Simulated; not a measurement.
Band offsets of GaP less AlP at a (110) junction, both in the zinc blende type on the lattice of AlP, plain interfaces, from a 7/7 superlattice relaxed at PBE. Every level ran on that geometry; hybrids on coarser meshes.

Levels used, each named beside its values: PBE (plane waves to 420 eV, PAW); PBE with spin-orbit coupling (plane waves to 420 eV, PAW); HSE06 (plane waves to 420 eV, PAW); HSE06 with spin-orbit coupling (plane waves to 420 eV, PAW). Geometries and values that name no level are of the first. Values not marked SOC have no spin–orbit coupling; PBE gaps are too small against experiment. Its k-point mesh 6×5×1, Fermi–Dirac width 0.01 eV. HSE06 ran on meshes of its own (bulk cells 5×4×5, with spin-orbit coupling only 4×3×4; superlattice 4×3×1); its edges and gaps are taken over the mesh and over extra points off it, mostly where PBE has its edges.

```
level                     valence offset (eV)  conduction offset (eV)   alignment
------------------------  -------------------  ----------------------  ----------
PBE                                     +0.48                   +0.42     type II
PBE+SOC                                 +0.49                   +0.42     type II
HSE06 edges, PBE line-up           (withheld)              (withheld)  (withheld)
HSE06                              (withheld)              (withheld)           –
HSE06+SOC                          (withheld)              (withheld)  (withheld)
```

Problem. Some entries are withheld; supply them.

Solution. 
- HSE06 edges, PBE line-up, valence offset (eV): +0.53
- HSE06 edges, PBE line-up, conduction offset (eV): +0.53
- HSE06 edges, PBE line-up, alignment: type II
- HSE06, valence offset (eV): +0.52
- HSE06, conduction offset (eV): +0.53
- HSE06+SOC, valence offset (eV): +0.53
- HSE06+SOC, conduction offset (eV): +0.56
- HSE06+SOC, alignment: type II

Against the last row, PBE's valence offset differs by -0.05 eV and its conduction offset by -0.14 eV (PBE less that row). The HSE06 rows with and without SOC differ in bulk k-point mesh too, so the small change in conduction offset between them can't be put down to spin-orbit coupling; under PBE it leaves that offset at +0.42 eV.
